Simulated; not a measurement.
## The (111) surface of silicon (2x2 Si adatom at T4; a constructed slab, bottom: 4 F on 4 bottom sites)

The numbers are results of PBE (plane waves to 420 eV, PAW), not measurements.

Set-up: 37 atoms, 13.0 Å thick at the start with caps and adatoms (thin: gaps and levels are the slab's own); mesh 3x3x1; 0.01 eV smearing; dipole correction on; 20 atoms held, the rest relaxed; held to the start's symmetry, so lower structures may exist; no spin, no spin-orbit, no U.

The gap of the slab on its k-mesh comes out as 0.54 eV. The highest filled level below the top vacuum level is 4.77 eV.
